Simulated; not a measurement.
# The (111) surface of fcc Ni, ferromagnetic in its 1x1 cell

All values below come from PBE (plane waves to 420 eV, PAW).

Set-up: 4 atoms, 6.1 Å thick at the start (thin: gaps and levels are the slab's own); mesh 14x14x1; 0.1 eV smearing; dipole correction on; all atoms relaxed; held to the start's symmetry, so lower structures may exist; spin-polarised, no spin-orbit, no U.

```yaml
work_function_of_the_top_face: 5.08 eV
energy_released_by_relaxation: 0.004 eV
magnetic_moment_of_the_cell: 2.64 μB
cost: about 4 core-minutes (a rough figure)
```
